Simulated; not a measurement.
The parent structure is TiC in the rock salt structure (space group Fm-3m, No. 225; a = 4.333 Å; relaxed with 0.1 eV smearing). Axes: x, y, z lie along the cube axes.

Computed with Kohn–Sham DFT with the PBE functional, run with PAW and 420 eV plane waves, without spin-orbit coupling.

Strains are applied to the cell and any free atomic positions relax.

One change was made to it. Results:

| quantity | base | after |
|---|---|---|
| energy relative to the base (free energy F) | 0 meV/atom | +0.7 meV/atom |
| band gap | zero | zero |

### Question
Which change produced these results?
A. tensor shear ε_xy = +1.43 %
B. tensor shear ε_xy = +1.71 %
C. tensor shear ε_xy = +1.14 %
D. tensor shear ε_xy = +2.00 %
E. tensor shear ε_xy = +0.57 %

### Answer
E, tensor shear ε_xy = +0.57 %. For comparison, the energy relative to the base in the other runs: tensor shear ε_xy = +1.43 % gives +4.4 meV/atom; tensor shear ε_xy = +2.00 % gives +8.6 meV/atom; tensor shear ε_xy = +1.14 % gives +2.8 meV/atom; tensor shear ε_xy = +1.71 % gives +6.3 meV/atom.

Whether these cells are dynamically stable was not tested. The final runs are not spin-polarised.
